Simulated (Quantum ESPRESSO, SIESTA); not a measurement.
Pressure against volume in zinc-blende BN (space group 216) (SIESTA, PBE)

```
CELL_PARAMETERS angstrom
      0.00000     1.77536     1.77536
      1.77536     0.00000     1.77536
      1.77536     1.77536     0.00000
ATOMIC_POSITIONS crystal
  B  0.00000 0.00000 0.00000
  N  0.75000 0.75000 0.75000
```

Computed with GGA PBE, numerical atomic orbitals DZP, PseudoDojo PBE standard norm-conserving potentials (rewritten from UPF to PSML) in SIESTA. Settings: XC.functional = GGA; XC.authors = PBE; potentials = PseudoDojo PBE standard; PAO.BasisSize = DZP; PAO.EnergyShift = 0.005 Ry; MeshCutoff = 520 Ry; kgrid.MonkhorstPack = 15 15 15; OccupationFunction = FD; ElectronicTemperature = 10 meV; MaxSCFIterations = 150; SCF.Mixer.Method = Pulay; SCF.Mixer.Weight = 0.25; SCF.Mixer.History = 8; SCF.DM.Tolerance = 1.0E-05. The cell above is the first row's. The rows scale it uniformly. In all rows fractional positions and the k mesh are held.

| V (Å^3/atom) | P (GPa) |
|---|---|
| 5.596 | ? |
| 5.717 | 18.18 |
| 5.839 | 9.18 |
| 5.961 | 1.14 |
| 6.082 | -6.54 |
| 6.204 | -13.64 |
| 6.326 | -19.59 |
| 6.447 | -24.97 |
| 6.569 | -30.04 |

Taking a cubic for P over the 8 complete rows: With u = V - 6.14, the rows have u = -0.42300, -0.30100, -0.17900, -0.05800, 0.06400, 0.18600, 0.30700, 0.42900. Least squares gives P = -9.897 - 56.620·u + 23.015·u² - 0.217·u³. Residuals (row less fit): -0.008, -0.057, 0.163, -0.004, -0.214, 0.043, 0.146, -0.072; standard error 0.161 (degrees of freedom: 4). The fitted pressure is zero at V0 = 5.976, where dP/dV = -64.18, so B0 = -V0·dP/dV = 384 GPa.

**Question.** What does the fit predict for P at V = 5.596, and how far is the calculated value from it?

**Answer.** u = -0.54400, so P = -9.897 - 56.620 × (-0.54400) + 23.015 × (-0.54400)² - 0.217 × (-0.54400)³ = 27.750 GPa. The calculation gives 28.19 GPa, 0.440 GPa above the prediction (0.8 % of the range of P in the table). The row lies outside the fitted rows, so this is an extrapolation. From the scatter of the fitted rows alone, a prediction at this place has a standard error of 0.427 GPa, so the miss is 1.0 times that.

Carrying the step between the two nearest rows on in a straight line would have given 27.11, off by 1.08; series whose last step already gives the withheld value aren't shown. The scan was laid around a cell of about the measured size, scaled by a guess for this functional. The runs keep the symmetry of the cell, so they don't test it for distortions. A plane-wave scan with the same functional (Quantum ESPRESSO, GBRV) gives V0 = 5.95 Å^3/atom and B0 = 371 GPa; a Birch-Murnaghan fit to all rows here lies 0.4 % from it in V0 and 3 % in B0; the two differ in basis, and may differ in potentials and mesh. Values carry the incompleteness of an atom-centred basis. Cutoffs and mesh are single choices, not tested for convergence of this quantity. Series with a scatter that would blur these digits, or in which a gap closes, are not shown.
